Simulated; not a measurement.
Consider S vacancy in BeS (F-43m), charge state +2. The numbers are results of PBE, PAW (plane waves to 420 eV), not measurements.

Settings: 64 host sites, the relaxed PBE lattice, a 2×2×2 k-point mesh shifted by half a step, smearing 0.01 eV, spin-restricted, no image-charge correction. Static, classical nuclei. The charge state is imposed; whether it is stable for some Fermi level was not computed. Forms of the defect that were not tried may lie lower.

The step: a nearby S atom hops onto the vacant site. Atoms about the jump, Cartesian Å from the middle of the jump, before and after:

```tsv
atom	x0	y0	z0	x1	y1	z1
S1	0.00	1.23	-1.23	0.00	-1.23	1.23
Be2	1.54	0.30	-0.30	1.54	-0.30	0.31
Be3	-1.51	0.30	2.74	-1.20	0.01	2.46
Be4	-1.20	2.46	0.01	-1.51	2.74	0.30
S5	-2.43	1.23	1.20	-2.43	1.20	1.23
Be6	-1.20	-0.01	-2.46	-1.51	-0.30	-2.74
Be7	-1.51	-2.74	-0.30	-1.20	-2.46	-0.01
S8	-2.43	-1.20	-1.23	-2.43	-1.23	-1.20
S9	2.46	1.23	1.23	2.46	1.23	1.23
Be10	-3.67	-0.01	0.01	-3.67	0.01	-0.01
S11	2.46	-1.23	-1.23	2.46	-1.23	-1.23
```

Problem. Predict the transition state.

Solution. 
```
atom      x      y      z
----  -----  -----  -----
S1    -0.32   0.15   0.14
Be2    1.62   0.05   0.04
Be3   -1.26   0.21   2.25
Be4   -1.26   2.26   0.21
S5    -2.70   1.31   1.30
Be6   -1.42  -0.23  -2.54
Be7   -1.42  -2.53  -0.24
S8    -2.63  -1.27  -1.28
S9     2.60   1.29   1.28
Be10  -3.76   0.02   0.01
S11    2.53  -1.23  -1.24
```
It lies 2.29 eV above the start and 2.29 eV above the end. The program found a first-order saddle point. Symmetry-equivalent saddle points exist between the same ends.
